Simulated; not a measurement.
An input for CaTiO3/KTaO3 cubic perovskite (001) superlattice Ca5K3Ta4Ti4O24 on CaTiO3, with like interfaces (CaTiO3 held in this type, which need not be the stable form; untilted and non-polar, as the cell's symmetry holds it, where a distortion can lie lower):

Input:
```yaml
crystal:
  lattice:
    - [3.88221187, 0.0, 0.0]
    - [0.0, 3.88221187, 0.0]
    - [0.0, 0.0, 31.889027218]
  atoms:
    - { symbol: Ca, position: [0.0, 0.0, 0.0] }
    - { symbol: O, position: [0.5, 0.5, 0.0] }
    - { symbol: Ti, position: [0.5, 0.5, 0.0608707] }
    - { symbol: O, position: [0.5, 0.0, 0.0608707] }
    - { symbol: O, position: [0.0, 0.5, 0.0608707] }
    - { symbol: Ca, position: [0.0, 0.0, 0.1217413] }
    - { symbol: O, position: [0.5, 0.5, 0.1217413] }
    - { symbol: Ti, position: [0.5, 0.5, 0.182612] }
    - { symbol: O, position: [0.5, 0.0, 0.182612] }
    - { symbol: O, position: [0.0, 0.5, 0.182612] }
    - { symbol: Ca, position: [0.0, 0.0, 0.2434826] }
    - { symbol: O, position: [0.5, 0.5, 0.2434826] }
    - { symbol: Ti, position: [0.5, 0.5, 0.3043533] }
    - { symbol: O, position: [0.5, 0.0, 0.3043533] }
    - { symbol: O, position: [0.0, 0.5, 0.3043533] }
    - { symbol: Ca, position: [0.0, 0.0, 0.3652239] }
    - { symbol: O, position: [0.5, 0.5, 0.3652239] }
    - { symbol: Ti, position: [0.5, 0.5, 0.4260946] }
    - { symbol: O, position: [0.5, 0.0, 0.4260946] }
    - { symbol: O, position: [0.0, 0.5, 0.4260946] }
    - { symbol: Ca, position: [0.0, 0.0, 0.4869652] }
    - { symbol: O, position: [0.5, 0.5, 0.4869652] }
    - { symbol: Ta, position: [0.5, 0.5, 0.549698] }
    - { symbol: O, position: [0.5, 0.0, 0.549698] }
    - { symbol: O, position: [0.0, 0.5, 0.549698] }
    - { symbol: K, position: [0.0, 0.0, 0.6142929] }
    - { symbol: O, position: [0.5, 0.5, 0.6142929] }
    - { symbol: Ta, position: [0.5, 0.5, 0.6788877] }
    - { symbol: O, position: [0.5, 0.0, 0.6788877] }
    - { symbol: O, position: [0.0, 0.5, 0.6788877] }
    - { symbol: K, position: [0.0, 0.0, 0.7434826] }
    - { symbol: O, position: [0.5, 0.5, 0.7434826] }
    - { symbol: Ta, position: [0.5, 0.5, 0.8080775] }
    - { symbol: O, position: [0.5, 0.0, 0.8080775] }
    - { symbol: O, position: [0.0, 0.5, 0.8080775] }
    - { symbol: K, position: [0.0, 0.0, 0.8726724] }
    - { symbol: O, position: [0.5, 0.5, 0.8726724] }
    - { symbol: Ta, position: [0.5, 0.5, 0.9372672] }
    - { symbol: O, position: [0.5, 0.0, 0.9372672] }
    - { symbol: O, position: [0.0, 0.5, 0.9372672] }
basis:
  ecutwfc: 420
  ecutrho_ratio: 4
  xc_grid: 2
kpoints:
  mp_grid: { grid: [10, 10, 1] }
hamiltonian:
  xc: pbe
  dispersion: none
  pseudopotentials: { kind: paw }
scf:
  n_extra_bands: 43
  occupations: { method: fermi_dirac, width: 0.05 }
output:
  forces: true
  stress: true
  eigenstates:
    kpoints:
      - [0, 0, 0]
      - [0, 0, 0.5]
      - [0.5, 0.5, 0]
      - [0.5, 0, 0]
      - [0, 0.5, 0]
    e_range: [-4.0, 6.0]
    localisation: true
relax:
  f_tol: 0.02
  max_steps: 60
  cell: { fix: [a, b, angles], stress_tol: 0.08 }
```

These are PBE (plane waves to 420 eV, PAW) values and carry that method's errors. No spin–orbit coupling; the runs are not spin-polarised. Its k-point mesh 10×10×1, Fermi–Dirac width 0.05 eV.

Problem. What does the end of the output print (band table and long remarks left out, numbers rounded to eight decimals)?

Solution. 
```
SCF converged after 9 iterations
Free energy (F): -77099.965105 eV
Harris-Foulkes:  -77099.965105 eV  (|F-HF|=1.31e-10)
Internal energy: -77099.916377 eV  (E = F + TS)
E sigma→0 (E₀):  -77099.940741 eV
Entropy (-TS):   -0.048728 eV (-1.218 meV/atom)
Fermi energy:    11.788698 eV
--- Per-component energies (eV) ---
  E_band       = -2120.323701
  E_kinetic    = 8941.506536
  E_local      = -19621.903519  (includes V_loc(G=0)·N_el)
  E_nonlocal   = 1575.078784
  E_hartree    = 7160.417927
  E_xc         = -4149.476984
  E_vxc        = -4945.104496  (∫ρ·V_xc dr)
  E_paw        = -48202.453814  (= ΣΔE_a)
  E_vpaw       = -2390.796530  (= ΣTr[D̂ρ^β])
  E_aug_tail   = 0.059898  (compensation charges beyond the density's cutoff)
  E_ewald      = -22803.145205
  E_smearing   = -0.048728  (= −TS)
  E_closure    = 0.000000  (closes the sum)
  Σ components = -77099.965105   (vs F -77099.965105, Δ=0.00e0)
--- Forces (eV/Å), atoms counted from 1 ---
  atom   1  Ca     0.00000000     0.00000000    -0.00379876
  atom   2  O      0.00000000     0.00000000     0.00776111
  atom   3  Ti     0.00000000     0.00000000    -0.00535915
  atom   4  O      0.00000000     0.00000000     0.00110404
  atom   5  O      0.00000000     0.00000000     0.00110404
  atom   6  Ca     0.00000000     0.00000000     0.00149291
  atom   7  O     0.00000000     0.00000000     0.00080640
  atom   8  Ti     0.00000000     0.00000000     0.00312011
  atom   9  O      0.00000000     0.00000000    -0.00164033
  atom  10  O      0.00000000     0.00000000    -0.00164033
  atom  11  Ca    0.00000000     0.00000000     0.00000000
  atom  12  O      0.00000000    0.00000000     0.00000000
  atom  13  Ti     0.00000000     0.00000000    -0.00312011
  atom  14  O      0.00000000     0.00000000     0.00164033
  atom  15  O      0.00000000     0.00000000     0.00164033
  atom  16  Ca     0.00000000     0.00000000    -0.00149291
  atom  17  O     0.00000000     0.00000000    -0.00080640
  atom  18  Ti     0.00000000     0.00000000     0.00535915
  atom  19  O      0.00000000     0.00000000    -0.00110404
  atom  20  O      0.00000000     0.00000000    -0.00110404
  atom  21  Ca     0.00000000     0.00000000     0.00379876
  atom  22  O      0.00000000     0.00000000    -0.00776111
  atom  23  Ta     0.00000000     0.00000000    -0.00223053
  atom  24  O      0.00000000     0.00000000     0.00183467
  atom  25  O      0.00000000     0.00000000     0.00183467
  atom  26  K      0.00000000     0.00000000    -0.00021585
  atom  27  O      0.00000000     0.00000000     0.00212625
  atom  28  Ta    0.00000000     0.00000000    -0.00577216
  atom  29  O      0.00000000     0.00000000     0.00108927
  atom  30  O      0.00000000     0.00000000     0.00108927
  atom  31  K     0.00000000     0.00000000     0.00000000
  atom  32  O      0.00000000    0.00000000     0.00000000
  atom  33  Ta     0.00000000     0.00000000     0.00577216
  atom  34  O      0.00000000     0.00000000    -0.00108927
  atom  35  O      0.00000000     0.00000000    -0.00108927
  atom  36  K      0.00000000     0.00000000     0.00021585
  atom  37  O      0.00000000     0.00000000    -0.00212625
  atom  38  Ta     0.00000000     0.00000000     0.00223053
  atom  39  O      0.00000000     0.00000000    -0.00183467
  atom  40  O      0.00000000     0.00000000    -0.00183467
  max |Σ_I F_I| component: 7.59e-18 eV/Å
--- Stress (GPa, compression-positive) ---
        9.778921       0.000000       0.000000
        0.000000       9.778921       0.000000
        0.000000       0.000000       0.021291
  P = ⅓ Tr σ = 6.5264 GPa (65.264 kbar)
--- Relaxed structure (9 steps of the walk, 9 accepted, 1 SCFs on fresh bases) ---
  F+E_penalty+E_count = -77099.96510532 eV   max|allowed force component| = 7.761e-3 eV/Å   (the final SCF, on the basis selected at the relaxed cell)
  cell:  # Å, volume = 481.3653 Å³
    - [3.88221187, 0.0, 0.0]
    - [0.0, 3.88221187, 0.0]
    - [0.0, 0.0, 31.93863042]
  atoms:
    - { symbol: Ca, position: [0.0, 0.0, 0.00683940] }
    - { symbol: O, position: [0.5, 0.5, -0.00220635] }
    - { symbol: Ti, position: [0.5, 0.5, 0.06118324] }
    - { symbol: O, position: [0.5, 0.0, 0.05835453] }
    - { symbol: O, position: [0.0, 0.5, 0.05835453] }
    - { symbol: Ca, position: [0.0, 0.0, 0.12570494] }
    - { symbol: O, position: [0.5, 0.5, 0.12076170] }
    - { symbol: Ti, position: [0.5, 0.5, 0.18282579] }
    - { symbol: O, position: [0.5, 0.0, 0.18177030] }
    - { symbol: O, position: [0.0, 0.5, 0.18177030] }
    - { symbol: Ca, position: [0.0, 0.0, 0.24348262] }
    - { symbol: O, position: [0.5, 0.5, 0.24348262] }
    - { symbol: Ti, position: [0.5, 0.5, 0.30413945] }
    - { symbol: O, position: [0.5, 0.0, 0.30519494] }
    - { symbol: O, position: [0.0, 0.5, 0.30519494] }
    - { symbol: Ca, position: [0.0, 0.0, 0.36126030] }
    - { symbol: O, position: [0.5, 0.5, 0.36620354] }
    - { symbol: Ti, position: [0.5, 0.5, 0.42578200] }
    - { symbol: O, position: [0.5, 0.0, 0.42861071] }
    - { symbol: O, position: [0.0, 0.5, 0.42861071] }
    - { symbol: Ca, position: [0.0, 0.0, 0.48012584] }
    - { symbol: O, position: [0.5, 0.5, 0.48917159] }
    - { symbol: Ta, position: [0.5, 0.5, 0.55200087] }
    - { symbol: O, position: [0.5, 0.0, 0.54888187] }
    - { symbol: O, position: [0.0, 0.5, 0.54888187] }
    - { symbol: K, position: [0.0, 0.0, 0.61567910] }
    - { symbol: O, position: [0.5, 0.5, 0.61482245] }
    - { symbol: Ta, position: [0.5, 0.5, 0.67992639] }
    - { symbol: O, position: [0.5, 0.0, 0.67907967] }
    - { symbol: O, position: [0.0, 0.5, 0.67907967] }
    - { symbol: K, position: [0.0, 0.0, 0.74348262] }
    - { symbol: O, position: [0.5, 0.5, 0.74348262] }
    - { symbol: Ta, position: [0.5, 0.5, 0.80703885] }
    - { symbol: O, position: [0.5, 0.0, 0.80788557] }
    - { symbol: O, position: [0.0, 0.5, 0.80788557] }
    - { symbol: K, position: [0.0, 0.0, 0.87128614] }
    - { symbol: O, position: [0.5, 0.5, 0.87214279] }
    - { symbol: Ta, position: [0.5, 0.5, 0.93496437] }
    - { symbol: O, position: [0.5, 0.0, 0.93808337] }
    - { symbol: O, position: [0.0, 0.5, 0.93808337] }
```

Cost: about 18 core-minutes (a rough figure).
